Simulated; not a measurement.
Consider the following.

```yaml
crystal:
  lattice:
    - [0.00000, 1.78578, 1.78578]
    - [1.78578, 0.00000, 1.78578]
    - [1.78578, 1.78578, 0.00000]
  atoms:
    - { symbol: C, position: [0.00000, 0.00000, 0.00000] }
    - { symbol: C, position: [0.25000, 0.25000, 0.25000] }
```

These are PBE with spin-orbit coupling, finite-displacement electron-phonon coupling, linearised Boltzmann equation (plane waves, PAW) values and carry that method's errors. Condition of this run: spin-orbit coupling switched on. How the cell was made: relaxed with this functional, without spin-orbit coupling.

Task: What phonon-limited electron drift mobility does this give at 300 K?

Result: 1590 cm²/(V·s).

Scattering by harmonic phonons alone: no impurities, screening or carrier-carrier scattering, bands fixed at 0 K. The fine mesh was 100×100×100; one of 50×50×50 gives 1656 cm²/(V·s), so the value is not fully converged in the mesh. The mesh was bound by memory.
